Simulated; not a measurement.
# Hypothetical fluorite TeO2: thickness series

The reference is TeO₂ in the fluorite structure (space group Fm-3m, No. 225; a hypothetical phase, not in the database extracts checked).

```
CELL_PARAMETERS angstrom
      0.00000     2.66168     2.66168
      2.66168     0.00000     2.66168
      2.66168     2.66168     0.00000
ATOMIC_POSITIONS crystal
  Te 0.00000 0.00000 0.00000
  O  0.25000 0.25000 0.25000
  O  0.75000 0.75000 0.75000
```

Cartesian axes are those of the cell as printed.

Free-standing slabs (3 atom(s) a layer) normal to [111] with 15 Å of vacuum; in-plane cell held at bulk. The atoms were relaxed from the bulk cut and kept the symmetry P-3m1, so the gaps reflect this relaxation as well as the thickness.

Level of theory: Kohn–Sham DFT with the PBEsol functional, run with PAW and 420 eV plane waves, spin-orbit coupling left out, earlier PAW set.

For the base:

Band gap: 0.73 eV

The aim is a band gap between 1.33 eV and 1.41 eV. Which of these changes reaches it?
A) 6 layers
B) 4 layers
C) 5 layers
D) 3 layers
E) 1 layer

A, 6 layers. It gives 1.38 eV; 4 layers gives 1.62 eV; 1 layer gives 0.71 eV; 5 layers gives 1.16 eV; 3 layers gives 1.19 eV. Changes not listed may reach it too

With Te present, leaving out spin-orbit coupling can change the band edges. Stability against distortions was not tested.
